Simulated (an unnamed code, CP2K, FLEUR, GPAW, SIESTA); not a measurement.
# Code comparison for CsCo₂As₂ (I4/mmm, 5 atoms in the cell)

Self-consistent single point.

```yaml
crystal:
  lattice:
    - [-1.90055, 1.90055, 7.53960]
    - [1.90055, -1.90055, 7.53960]
    - [1.90055, 1.90055, -7.53960]
  atoms:
    - { symbol: Cs, position: [0.00000, 0.00000, 0.00000] }
    - { symbol: Co, position: [0.75000, 0.25000, 0.50000] }
    - { symbol: Co, position: [0.25000, 0.75000, 0.50000] }
    - { symbol: As, position: [0.33601, 0.33601, 0.00000] }
    - { symbol: As, position: [0.66399, 0.66399, 0.00000] }
```

Shared settings, as the unnamed code writes them: kpoints.mp_grid.grid = 6 6 6; scf.occupations.method = gaussian; scf.occupations.width = 0.136 eV. Potentials and cutoffs stand in the table.

| code | model | pressure (GPa) | largest force (eV/Å) | cutoff |
|---|---|---|---|---|
| CP2K | LDA (Pade form), GPW, DZVP-MOLOPT-SR-GTH basis, GTH-PADE potentials (GTH_POTENTIALS) | -4.41 | 0.161 | grid 600 Ry |
| FLEUR | LDA (Perdew-Zunger), all-electron FLAPW (FLEUR), scalar-relativistic valence | – | 0.480 | Kmax 4 1/bohr |
| SIESTA | LDA PW92, numerical atomic orbitals TZP, PseudoDojo LDA standard norm-conserving potentials (rewritten from UPF to PSML) | -5.45 | 0.034 | grid 300 Ry |
| unnamed code | LDA (PW92), PAW files made with PBE | -5.63 | 0.498 | default |
| GPAW | LDA (Perdew-Wang 92), GPAW PAW datasets LDA (gpaw-data 1.0.1) | -5.00 | 0.369 | 850 eV |

A dash marks a value that a program does not give, or that is left out as unsure.

On the unnamed code's run: spin polarisation is off; with an odd number of electrons in the cell that forces a metal, and a magnetic state may lie lower.

The spread over the programs that give each value: pressure within 1.22 GPa; largest force within 0.464 eV/Å.

CP2K and SIESTA use small atom-centred bases, whose incompleteness enters pressures, forces and empty levels differently from a plane-wave cutoff. FLEUR treats all electrons, but the usual bases taken here (sphere radii, linearisation, local orbitals, empty states) were not tested for convergence, so the values are no reference for the others. The unnamed code's pressure is given at a fixed set of plane waves, as the other plane-wave codes print theirs; with its correction for the finite basis it is -5.59 GPa. In the force vectors, CP2K (by 0.272) and SIESTA (by 0.467) lie more than 0.08 eV/Å from the median of the plane-wave programs.

The starting cell comes from a database of computed structures (which also holds hypothetical and non-ambient phases and stackings), without a prior relaxation at this level. Its lattice was rescaled by a random factor within 2.5 % of one.

Left out of this page: Elk (not drawn, or without a comparable value).

Keys are those of the unnamed code.
